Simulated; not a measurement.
A computed series for LaCuSeO: response to strain

Start from LaCuSeO (space group P4/nmm, No. 129; a = 4.0162 Å, c = 8.6367 Å). Axes: x, y, z lie along a, b, c of the conventional cell.

Strains are applied to the cell and any free atomic positions relax; under stress the whole cell relaxes.

The values are results of DFT with PBEsol, PAW potentials and a 420 eV plane-wave cutoff, spin-orbit coupling left out, not measurements.

Notes on the quantities. energy relative to the base: free energy F.

| variant | energy relative to the base | shortest interatomic distance | space group |
|---|---|---|---|
| base | 0 meV/atom | 2.356 Å | P4/nmm (No. 129) |
| uniaxial strain ε_xx = −0.87 % | +0.7 meV/atom | ? | Pmmn (No. 59) |
| uniaxial strain ε_zz = +1.46 % | ? | 2.360 Å | P4/nmm (No. 129) |
| uniaxial stress, 0.5 GPa compression along x | +0.1 meV/atom | 2.353 Å | Pmmn (No. 59) |

Task: What belongs in the blanks?

Result: 
- uniaxial strain ε_xx = −0.87 %, shortest interatomic distance: 2.347 Å
- uniaxial strain ε_zz = +1.46 %, energy relative to the base: +1.1 meV/atom

Stability under load was not tested beyond the relaxation. No Hubbard U is applied. All final runs are without spin polarisation.
